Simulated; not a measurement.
Band offsets of AlAs less GaAs at a (10-10) junction, both in the wurtzite type (GaAs and AlAs held in this type, which need not be the stable form) on the lattice of GaAs, plain interfaces, from a 7/3 superlattice relaxed at PBE. Every level ran on that geometry; hybrids on coarser meshes.

Levels used, each named beside its values: PBE (plane waves to 420 eV, PAW); HSE06 (plane waves to 420 eV, PAW); HSE06 with spin-orbit coupling (plane waves to 420 eV, PAW). Geometries and values that name no level are of the first. Values not marked SOC have no spin–orbit coupling; PBE gaps are too small against experiment. Its k-point mesh 8×5×1, Fermi–Dirac width 0.01 eV. HSE06 ran on meshes of its own (5×3×3, 4×3×1, 4×3×3); its edges and gaps are taken over the mesh and over extra points off it, mostly where PBE has its edges.

| level | valence offset (eV) | conduction offset (eV) | alignment |
|---|---|---|---|
| PBE | -0.42 | – | – |
| HSE06 edges, PBE line-up | (withheld) | (withheld) | (withheld) |
| HSE06 | (withheld) | (withheld) | – |
| HSE06+SOC | (withheld) | (withheld) | (withheld) |

Q: Fill in the missing entries.

A: 
- HSE06 edges, PBE line-up, valence offset (eV): -0.46
- HSE06 edges, PBE line-up, conduction offset (eV): +0.85
- HSE06 edges, PBE line-up, alignment: type I
- HSE06, valence offset (eV): -0.47
- HSE06, conduction offset (eV): +0.84
- HSE06+SOC, valence offset (eV): -0.49
- HSE06+SOC, conduction offset (eV): +0.83
- HSE06+SOC, alignment: type I

Against the last row, PBE's valence offset differs by +0.07 eV (PBE less that row).
